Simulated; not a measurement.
Start of a relaxation of tetragonal indium (1 1 0) on wurtzite ZnO (1 0 0) (film strained to the substrate, started from cuts of the bulks and a machine-learned relaxation; slabs Zn20O20 and In12, which can lie off the formulas), prepared with a machine-learned potential:

```xyz
52
Lattice="3.2795 0.0000 -0.0035 -3.2795 10.5876 -0.0011 0.7934 -0.0108 24.6828" Properties=species:S:1:pos:R:3 pbc="T T T"
Zn     1.6357     2.6290     2.1953
Zn    -1.6440     7.8893     2.2078
Zn    -0.0046     5.3782     1.3097
Zn    -0.0048    10.5709     1.4210
O      1.6361     4.6156     2.2093
O     -1.6435     9.9224     2.2854
O     -0.0050     1.9459     1.2799
O     -0.0052     7.3117     1.3433
Zn    -0.0027     2.6192     5.0762
Zn    -0.0033     7.8984     5.0853
Zn     1.6351     5.2728     4.1136
Zn    -1.6429    10.5672     4.1837
O     -0.0035     4.6229     5.0698
O     -0.0021     9.9127     5.1087
O      1.6361     1.9830     4.1128
O     -1.6440     7.2729     4.1456
Zn     1.6419     2.6200     7.9246
Zn    -1.6381     7.9062     7.9397
Zn    -0.0026     5.2609     6.9701
Zn     0.0029    10.5557     7.0027
O      1.6385     4.6234     7.9295
O     -1.6354     9.9166     7.9566
O      0.0011     1.9754     6.9797
O      0.0005     7.2675     6.9919
Zn     0.0169     2.6481    10.7554
Zn     0.0171     7.9356    10.7736
Zn     1.6460     5.2732     9.8269
Zn    -1.6194    10.5668     9.8452
O      0.0076     4.6459    10.7886
O      0.0223     9.9427    10.8166
O      1.6549     1.9865     9.8343
O     -1.6237     7.2827     9.8478
Zn     1.6842     2.8110    13.4144
Zn    -1.5956     7.9956    13.5779
Zn     0.0178     5.3134    12.7197
Zn     0.0539    10.5681    12.7269
O      1.6566     4.6950    13.5760
O     -1.5830     9.9640    13.6960
O      0.0390     1.9842    12.6807
O      0.0434     7.3372    12.6907
In     2.2858     3.4598    16.5048
In    -0.9066     7.0399    16.4619
In     1.9265    -0.1970    16.0085
In     0.8247     1.6589    18.4526
In     0.7947     5.2526    18.6524
In     0.8199     8.9482    18.4667
In    -0.8471    10.6700    21.3027
In     2.4417     3.4312    21.1405
In    -0.8416     7.0886    21.1693
In     0.7946     8.8756    23.2871
In     0.7930     1.8999    23.6214
In     0.7930     5.2351    23.3107
```

Computed with PBE (plane waves to 420 eV, PAW). No spin–orbit coupling; the runs are not spin-polarised. Its k-point mesh 8×3×1, Fermi–Dirac width 0.05 eV.

Held fixed: cell quantities a, b, gamma; free forces relaxed under 0.04 eV/Å.

Task: What does it relax into, and how much energy is released?

Result: The energy falls by 1.007 eV, and the end has space group P1.

```xyz
52
Lattice="3.2793 0.0001 -0.0332 -3.2787 10.5870 0.1342 0.5694 0.2352 24.2451" Properties=species:S:1:pos:R:3 pbc="T T T"
Zn     1.5984     2.6880     2.0992
Zn    -1.6701     7.9339     2.2498
Zn    -0.0497     5.3740     1.1758
Zn    -0.0296    10.5984     1.3967
O      1.6034     4.6947     2.1055
O     -1.6618     9.9524     2.3157
O     -0.0511     1.9878     1.2237
O     -0.0404     7.3649     1.2560
Zn    -0.0062     2.6489     4.9850
Zn    -0.0021     7.9298     5.0720
Zn     1.6253     5.2906     4.0420
Zn    -1.6490    10.6148     4.2078
O     -0.0046     4.6545     5.0069
O     -0.0001     9.9400     5.0968
O      1.6232     2.0301     4.0070
O     -1.6516     7.2941     4.1356
Zn     1.6650     2.6178     7.8074
Zn    -1.6126     7.8999     7.9345
Zn     0.0162     5.2687     6.9188
Zn     0.0181    10.5643     6.9953
O      1.6657     4.6237     7.8526
O     -1.6120     9.9075     7.9370
O      0.0155     1.9853     6.8720
O      0.0174     7.2739     6.9603
Zn     0.0562     2.6041    10.6460
Zn     0.0572     7.8597    10.7673
Zn     1.6872     5.2376     9.7620
Zn    -1.5914    10.5315     9.8318
O      0.0574     4.6057    10.7357
O      0.0577     9.8661    10.7409
O      1.6864     1.9546     9.6933
O     -1.5920     7.2433     9.8282
Zn     1.7256     2.5159    13.4720
Zn    -1.5506     7.8868    13.6354
Zn     0.0802     5.1974    12.6640
Zn     0.0815    10.4935    12.6268
O      1.7291     4.5024    13.5511
O     -1.5487     9.8734    13.5889
O      0.0772     1.9189    12.5246
O      0.0779     7.2113    12.6860
In     1.7996     4.4775    15.8538
In    -1.6293     7.6249    16.3961
In     1.7575     0.4805    15.4530
In     0.1816     2.3895    17.8837
In     0.2388     6.0241    18.7191
In     0.0719     9.7250    18.1571
In    -1.4680    10.9561    20.7908
In     2.0628     3.6425    20.4218
In    -1.1075     7.7826    21.0324
In     0.5113     8.9261    23.5579
In     0.4360     2.1552    23.1659
In     0.6547     5.3637    22.6475
```
